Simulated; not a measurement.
## Energy of Ta2Si (space group No. 194) less that of Ta2Si (space group No. 140), by level of theory

The No. 194 cell is hypothetical: Ta2Si set in the Ni2In structure type. No measured value is used here.

| level (code) | value (meV/atom) |
|---|---|
| PBE | 356 |
| PBEsol | (withheld) |
| PBE-D3(BJ) | 361 |

Task: What belongs in the gaps?

Result: 
- PBEsol, value (meV/atom): 347

Density-functional levels without +SOC have no spin–orbit coupling. Each level is taken at its own relaxed cell. The program's density-functional and Hartree–Fock values are scalar-relativistic unless marked +SOC, with PAW data made under PBE.
